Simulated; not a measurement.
Consider a (001) superlattice of 4 unit cells of CsPbBr3 and 4 of CsGeI3 (both in the cubic perovskite type), in-plane lattice that of CsPbBr3; the last plane of CsGeI3 is replaced by that of CsPbBr3, so both interfaces are alike; the cell holds Cs8Br14Pb5I10Ge3 (CsPbBr3 and CsGeI3 held in this type, which need not be the stable form; untilted and non-polar, as the cell's symmetry holds it, where a distortion can lie lower). Offsets are the edge of CsGeI3 less that of CsPbBr3.

Levels used, each named beside its values: PBE (plane waves to 420 eV, PAW); HSE06 (plane waves to 420 eV, PAW); HSE06 with spin-orbit coupling (plane waves to 420 eV, PAW). Geometries and values that name no level are of the first. Values not marked SOC have no spin–orbit coupling. Its k-point mesh 4×4×1, Fermi–Dirac width 0.01 eV. HSE06 ran on meshes of its own (4×4×4, 3×3×1); its edges and gaps are taken over the mesh and over extra points off it, mostly where PBE has its edges.

Task: Predict its period, gap and band alignment.

Result: 
- period: 48.38 Å
- in-plane lattice vector: 6.000 Å
- PBE gap of the superlattice over the mesh and listed points off it: 0.82 eV
- HSE06+SOC gap of the superlattice over the mesh and listed points off it: 0.68 eV
- valence offset, CsGeI3 less CsPbBr3 (PBE): +0.44 eV
- valence offset, CsGeI3 less CsPbBr3 (HSE06 edges on the PBE line-up): +0.57 eV
